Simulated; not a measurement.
Cell and atoms of liquid or glassy (it is in mid-quench) Si24O30C8N6H6: The frame is taken from the quench, at a set temperature of 2247 K (mean kinetic temperature of the ramp that ends there 2500 K), run with the CHGNet potential and a short-range wall. O and N atoms were pushed apart under 1.9 Å during the dynamics, to hinder bonds among them. The volume is set by the preparation, not predicted. It is a model cell: composition and starting density were chosen by hand, and all elements were melted together. The stretch lasted under a few ps.

```xyz
74
Lattice="10.0384 0.0000 0.0000 0.0000 10.0384 0.0000 0.0000 0.0000 10.0384" Properties=species:S:1:pos:R:3 pbc="T T T"
Si     1.2074     2.6576     5.1877
Si     9.2009     3.9612     3.5755
Si     5.1273     4.6137     9.0453
Si     9.5522     5.5964     7.9154
Si     7.2402     6.4155     3.4743
Si     1.2138     0.4215     2.6752
Si     0.7068     6.1405     1.9981
Si     1.9505     3.5229     7.3882
Si     6.1318     6.7863     7.4306
Si     4.5401     6.8048     2.9251
Si     0.7290     2.4627     0.0912
Si     9.2314     6.9729     0.4094
Si     6.3767     8.9648     3.2836
Si     1.1091     0.7806     7.8405
Si     2.8891     7.8361     8.5629
Si     0.5922     7.4012     6.9482
Si     3.8213     9.9471     6.2105
Si     5.7429     1.4143     6.6912
Si     8.0866     4.1092     0.2404
Si     7.5216     2.6460     7.9367
Si     4.8840     9.0039     9.2394
Si     4.3303     5.1631     1.4082
Si     1.8506     7.9290     4.1560
Si     0.4395     9.3632     0.2776
O      8.3628     4.0124     8.6679
O      3.2169     6.8336     3.6999
O      9.7365     3.5078     0.7356
O      5.5359     4.0870     0.6167
O      3.0139     8.9340     5.1857
O      1.0013     1.2613     4.2137
O      6.2321     5.4112     8.3363
O      8.8833     8.5551     0.4454
O      5.8312     5.5260     3.5107
O      7.6888     7.9468     4.1014
O      4.2335     5.7443     6.7369
O      0.6506     7.3050     5.1016
O      6.0299     3.0858     8.4328
O      5.4922     7.7226     8.7175
O      0.5609     4.1839     8.0721
O      2.5817     0.0635     7.5326
O      0.0427     1.4258     6.4759
O      0.0160     9.6210     8.4255
O      0.4100     4.6306     2.7534
O      4.0160     5.8351     0.0046
O      5.0928     9.9148     7.3931
O      7.2778     0.6340     5.8976
O      8.3021     5.2470     3.5892
O      8.3895     5.7155     0.8319
O     10.0333     3.9450     4.9000
O      5.0184     8.3976     2.9634
O      1.9036     8.3189     9.9752
O      1.6002     9.0863     3.0676
O      2.4525     7.3338     7.2755
O      0.3415     6.1262     9.4354
C      6.3484     2.0679     0.9437
C      0.7391     0.8404     1.0481
C      6.5856     3.2990     1.0846
C      3.6689     2.4219     4.7359
C      3.0544     3.6276     1.5255
C      7.4960     1.5905     3.2051
C      4.1364     1.6918     5.6953
C      3.6381     5.0643     7.5107
N      4.9297     1.7901     1.2420
N      2.5291     3.4523     5.0234
N      7.0535     0.4424     3.4304
N      2.1865     3.0944     0.8576
N      1.3544     2.3398     8.4726
N      8.1328     2.5477     3.2768
H      7.5812     9.8143     6.2974
H      4.0137     2.9351     3.7087
H      4.3566     1.8405     0.3394
H      4.5508     0.9351     1.7937
H      7.1314     1.3874     0.7616
H      9.0863     1.0231     6.2660
```

These are PBE, scalar-relativistic without spin-orbit coupling (plane waves to 420 eV, PAW) values and carry that method's errors. Sampling: the zone centre alone; Fermi-Dirac width 0.1 eV; no spin polarisation.

Question: What static pressure (without the ions' kinetic part) does the frame have on this sampling and cutoff?

Answer: 43.8 kbar

Question: Give the DFT forces beside those of the CHGNet potential, and the mean absolute difference of the components.

Answer: 
```csv
atom,Fx,Fy,Fz,Fx CHGNet,Fy CHGNet,Fz CHGNet
Si1,-6.81,-2.17,-0.56,-6.38,-2.39,-1.06
Si2,0.09,-0.38,-1.12,-0.61,-1.53,-1.50
Si3,-3.57,-1.99,-1.97,-3.08,-1.29,-0.63
Si4,1.29,-2.06,1.39,2.55,-1.75,1.17
Si5,-0.46,1.22,-1.20,0.00,0.81,0.23
Si6,-1.97,8.01,1.54,-1.66,7.18,1.10
Si7,1.18,-0.32,1.96,0.08,-1.96,1.01
Si8,-0.05,2.54,0.13,-0.30,2.00,0.09
Si9,0.77,0.80,-0.10,0.26,0.42,0.14
Si10,2.74,-2.52,0.17,2.33,-1.85,-1.35
Si11,1.18,-0.87,0.06,1.29,-1.20,0.60
Si12,3.69,-0.94,0.54,2.91,0.46,-0.51
Si13,7.89,0.28,0.97,7.48,2.58,1.65
Si14,-1.79,-1.46,-1.86,-1.48,-1.11,-0.85
Si15,1.00,4.92,9.77,1.09,4.57,9.75
Si16,1.29,1.04,-2.71,1.25,0.06,-1.81
Si17,-3.60,1.59,0.69,-3.29,0.12,0.04
Si18,1.74,-0.85,-2.00,0.99,-1.32,-0.22
Si19,4.07,0.97,2.01,3.31,-0.11,2.25
Si20,0.31,-0.28,0.14,0.29,0.62,-0.18
Si21,-2.32,4.34,1.26,-2.09,3.67,0.53
Si22,-1.60,-0.34,0.47,-1.05,-0.97,0.99
Si23,3.50,-2.67,2.03,3.66,-0.25,2.96
Si24,-0.04,-2.83,-5.43,-0.35,-2.35,-4.32
O25,-1.07,0.08,0.08,-1.09,-0.08,-0.19
O26,-3.85,1.16,2.29,-5.06,1.00,2.24
O27,-3.52,0.00,-0.99,-3.22,0.17,-1.40
O28,-1.53,2.48,2.39,-0.67,1.54,0.59
O29,0.11,0.06,-0.06,0.21,-0.04,-0.14
O30,0.31,-0.24,-2.91,0.37,0.14,-2.33
O31,2.64,2.59,-0.60,2.63,2.42,-1.01
O32,1.33,0.74,-0.30,1.57,-0.15,-0.07
O33,-1.23,2.22,0.90,-0.72,2.30,0.37
O34,-2.30,-0.08,-0.15,-2.57,-1.17,-1.41
O35,0.15,0.82,-1.94,0.02,0.11,-1.37
O36,1.18,1.01,0.58,1.18,0.56,0.40
O37,-2.33,0.48,1.28,-1.92,0.13,0.50
O38,4.23,-4.74,-2.33,3.18,-3.87,-1.71
O39,-0.18,4.27,-3.03,-0.49,4.09,-2.78
O40,-0.62,0.06,-1.00,-0.09,0.09,-0.73
O41,-0.42,-1.10,0.27,-0.71,-0.79,0.32
O42,2.16,2.01,2.24,1.82,1.53,1.34
O43,0.81,1.13,-2.38,1.62,2.24,-2.62
O44,0.75,-0.77,-1.73,0.62,-0.46,-1.79
O45,-0.23,-0.17,-1.02,-0.04,0.32,-0.55
O46,-0.22,-0.72,1.34,-0.60,-0.04,1.31
O47,-1.50,1.27,0.93,-1.52,1.32,0.81
O48,-4.67,-3.68,-0.69,-3.30,-2.44,-0.10
O49,1.11,-3.59,3.49,1.25,-3.38,3.90
O50,-4.26,-0.06,-0.72,-3.99,-1.36,-0.98
O51,-1.80,1.01,-0.16,-1.26,0.50,-0.99
O52,0.95,-4.98,0.34,1.29,-5.86,1.05
O53,-4.65,-2.93,-6.59,-5.12,-2.68,-6.81
O54,-2.38,1.81,-0.57,-2.15,1.44,-0.29
C55,-3.85,-5.35,1.80,-4.58,-6.23,1.02
C56,0.00,0.75,0.72,-0.05,1.68,0.42
C57,3.41,5.69,-2.52,2.53,7.25,-1.04
C58,-2.50,6.56,-3.60,-3.61,6.34,-3.35
C59,-2.01,-0.76,-1.64,-1.77,-0.50,-1.55
C60,-1.93,-5.72,1.27,-3.35,-6.76,0.48
C61,2.43,-4.86,2.76,2.73,-2.60,1.45
C62,0.18,-3.83,2.44,0.00,-2.44,1.69
N63,-1.01,-1.44,-1.39,0.25,-2.15,-0.90
N64,5.69,0.08,-1.86,6.56,-0.99,0.20
N65,-0.90,0.52,-1.62,-0.49,0.88,-1.39
N66,3.07,2.12,2.19,2.66,1.67,1.92
N67,0.81,-4.88,3.77,0.96,-4.00,2.37
N68,4.01,5.73,0.48,4.74,6.61,0.69
H69,-0.62,0.47,-0.38,-0.65,0.57,-0.17
H70,0.35,-1.59,1.93,0.20,-1.99,2.05
H71,0.89,-0.31,1.45,1.03,-0.12,1.47
H72,1.64,1.25,-1.34,1.48,1.51,-1.25
H73,0.72,-1.49,0.17,0.54,-1.72,0.01
H74,2.19,0.95,0.24,2.36,1.05,0.25
```
(forces in eV/Å)
Mean absolute difference 0.557 eV/Å against an r.m.s. DFT component of 2.49 eV/Å.
